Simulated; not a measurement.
Step 1 of the relaxation of Na interstitial in bulk 2H MoS2, charge +1: positions (Å) and forces (eV/Å). All values below come from PBE-D3(BJ), PAW (plane waves to 420 eV). 3×3×2 Γ-centred k-points, no spin polarisation. The relaxation began from host sites, with small random moves. Other starts of this defect can end lower.

```
55
Lattice="9.4479 0.0000 0.0000 -4.7240 8.1822 0.0000 0.0000 0.0000 12.0893" Properties=species:S:1:pos:R:3:forces:R:3 pbc="T T T"
Mo    -0.0388     1.7832     2.9929    0.8703    1.2235    0.5469
Mo     1.5218     0.8828     9.0773    1.2294    0.2437   -0.5127
S      0.0028     1.8239     7.5076   -0.1073   -0.0345   -0.2876
S     -0.0359     1.7723    10.6184   -0.0151    2.0935   -1.1251
S      1.6130     0.9535     1.4692    0.4021    0.0735    0.4549
S      1.5800     0.9046     4.5824   -0.2804    0.5019    0.2763
Mo    -1.5762     4.5369     3.0237   -0.3676    0.6615   -0.0757
Mo    -0.0025     3.6408     9.0744   -0.0313   -0.2242    0.0384
S     -1.5751     4.5378     7.4968    0.0310    0.0989    0.1023
S     -1.5812     4.5497    10.6281    0.1110   -0.0383    0.1026
S     -0.0296     3.6875     1.4678    0.2068   -0.7054   -0.2569
S      0.0027     3.6386     4.5798   -0.1006   -0.3318   -0.0889
Mo    -3.1681     7.3165     3.0591    0.9239   -1.0279   -1.0426
Mo    -1.5773     6.3725     9.0667    0.5662   -0.3982   -0.2476
S     -3.1478     7.2643     7.5027   -0.0177   -0.0051   -0.1118
S     -3.1015     7.2368    10.6310    0.5076   -0.1706   -0.2772
S     -1.5335     6.4032     1.4375   -0.6655   -0.2753    0.5639
S     -1.5730     6.3574     4.5821   -0.0713    0.1098    0.1009
Mo     3.1530     1.8236     3.0161    0.0532    0.0864    0.3243
Mo     4.7189     0.9039     9.0723   -0.0819    0.2228    0.0132
S      3.1440     1.8255     7.5010   -0.2277   -0.2717    0.1856
S      3.0978     1.8372    10.6084    0.3254   -0.3101    0.2202
S      4.7159     0.9065     1.4595    0.1927   -0.0382    0.0104
S      4.7150     0.9099     4.5890    0.0829   -0.0165    0.0833
Mo     1.5719     4.5514     3.0160    0.0712   -0.4088    0.3212
Mo     3.1408     3.6354     9.0643    0.2302    0.4741   -0.0666
S      1.5781     4.5539     7.5000   -0.1117   -0.0506    0.0241
S      1.5833     4.5469    10.6304   -0.1563    0.0414    0.0729
S      3.1425     3.6350     1.4622    0.1211    0.1244   -0.1328
S      3.1518     3.6335     4.5800   -0.0365    0.0939    0.1223
Mo     0.0060     7.2717     3.0289    0.0643    0.0909   -0.2413
Mo     1.5695     6.3712     9.0674   -0.0335   -0.4111   -0.1734
S      0.0081     7.2692     7.5018   -0.1479    0.1435   -0.0769
S      0.0052     7.2796    10.6295   -0.0832   -0.0223    0.1255
S      1.5660     6.3055     1.4457    0.2656    0.8691    0.2880
S      1.5780     6.3626     4.5798   -0.0088    0.0367    0.2944
Mo     6.2981     1.8127     3.0294   -0.0531    0.0128   -0.4263
Mo     7.8803     0.8659     9.0260   -0.6292    1.3363    0.6545
S      6.2982     1.8120     7.4947   -0.0763    0.0451    0.1564
S      6.2911     1.7841    10.6815    0.1254    0.2510   -0.8878
S      7.8654     0.8506     1.4458   -1.9624    1.4532    1.4110
S      7.8659     0.9082     4.5830    0.0211    0.3276    0.5608
Mo     4.7297     4.5526     3.0227   -0.1766   -0.4146    0.1225
Mo     6.3056     3.6404     9.0711   -0.3432   -0.4379    0.2776
S      4.7261     4.5544     7.5016    0.0825   -0.2326    0.0600
S      4.7123     4.6038    10.6417    0.1641   -1.1235    0.2132
S      6.2897     3.6377     1.4569    0.1265   -0.0370    0.0256
S      6.2941     3.6410     4.5944    0.0728   -0.0837   -0.0014
Mo     3.1638     7.3119     3.0656   -0.9286   -1.4409   -0.8907
Mo     4.7670     6.3309     9.0926   -0.7786    0.8339   -1.1432
S      3.1545     7.2764     7.5078    0.2444   -0.6373   -0.3597
S      3.1496     7.2721    10.5727   -1.0652   -0.9775   -0.3543
S      4.7058     6.3507     1.5122    0.2950   -0.7273    0.4324
S      4.7183     6.3618     4.5814    0.1424    0.0945    0.5963
Na    -0.0588     0.0115     0.0036    1.0285   -0.6914   -0.0017
```

The cell's energy here lies 1.24 eV above the relaxed end, reached after 5 steps.
